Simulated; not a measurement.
Base system: HgTe in the zinc blende structure (space group F-43m, No. 216; a = 6.435 Å).

The values are results of Kohn–Sham DFT with the LDA functional, run with PAW and 420 eV plane waves, spin-orbit coupling left out, not measurements.

Before the change:

```
Item       Result
--------  -------
Pressure  0.0 GPa
Band gap     zero
```

Modification: the cell is scaled by 0.9750 in all directions; the atoms relax in the strained cell.

**Question.** Estimate the effect on the pressure, energy relative to the base and band gap.

**Answer.** The pressure goes from zero to 4.4 GPa; the energy increases by 31 meV/atom; the band gap remains zero.

The mesh was chosen for an insulator and is coarse for the gapless case. Spin-orbit coupling, missing from the scalar runs, can matter with Hg and Te. Whether these cells are dynamically stable was not tested. All final runs are without spin polarisation. The zero gap is a property of the material: unstrained HgTe is a semimetal with inverted bands, and its highest filled and lowest empty levels touch at Γ by symmetry. Uniform compression keeps the symmetry but weakens the inversion; at this strain the bands are still inverted, so the gap stays zero.
